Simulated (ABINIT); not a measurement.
Convergence study of shifted k-point meshes for MgO (I4mm, 2 atoms in the cell)

```
MgO
1.0
    0.00000     2.09869     2.09869
    2.09869     0.00000     2.09869
    2.09869     2.09869     0.00000
Mg O
1 1
Direct
  0.01191   0.01191   0.98809
  0.50000   0.50000   0.50000
```

Level of theory: PBE, PAW (JTH v2.0 PBE PAW) (plane waves; ABINIT).

Base settings: pseudos = [Mg.GGA_PBE-JTH.xml, O.GGA_PBE-JTH.xml]; ecut = 48 Ry; pawecutdg = 96 Ry; pawxcdev = 0; ixc = 11; occopt = 3; tsmear = 0.00073499 Ha; ngkpt = 6 6 6; nshiftk = 1; shiftk = 0 0 0.

In this ladder: shiftk = 0.5 0.5 0.5.

Shifted meshes do not hold Γ, so a gap read on them misses any band edge there.

Only quantities that move along the ladder and can be compared are tabulated.

The count of work is k-points × plane waves × bands × iterations; it is no time. 

The starting cell has typed, rounded lattice constants, without a prior relaxation at this level. Its lattice was rescaled by up to half a per cent. One atom was moved a little off its site on purpose. In the base run, with a pressure of about 7 GPa the cell is away from its equilibrium volume at this level.

Steps (ngkpt): 2 2 2; 3 3 3; 4 4 4; 5 5 5; 6 6 6; 7 7 7; 8 8 8; 9 9 9; 10 10 10; 13 13 13; 14 14 14; 17 17 17; 21 21 21.

What is the coarsest ngkpt that holds the free energy within 2 meV/atom of the last step, with all finer ones?

3 3 3, at 0.0037 of the last step's count of work; the step before is off by 3.3 meV/atom.

| ngkpt | free energy less the last step's (meV/atom) | gap on the mesh (eV) | count of work / last |
|---|---|---|---|
| 2 2 2 | 3.34 | 7.529 | 0.0012 |
| 3 3 3 | 0.01 | 6.430 | 0.0037 |
| 4 4 4 | -0.04 | 5.849 | 0.0075 |
| 5 5 5 | 0.01 | 5.528 | 0.015 |
| 6 6 6 | 0.00 | 5.335 | 0.025 |
| 7 7 7 | 0.00 | 5.211 | 0.040 |
| 8 8 8 | 0.00 | 5.127 | 0.058 |
| 9 9 9 | -0.01 | 5.068 | 0.084 |
| 10 10 10 | 0.00 | 5.025 | 0.11 |
| 13 13 13 | 0.00 | 4.948 | 0.26 |
| 14 14 14 | 0.00 | 4.932 | 0.30 |
| 17 17 17 | 0.00 | 4.900 | 0.53 |
| 21 21 21 | 0.00 | 4.877 | 1.0 |
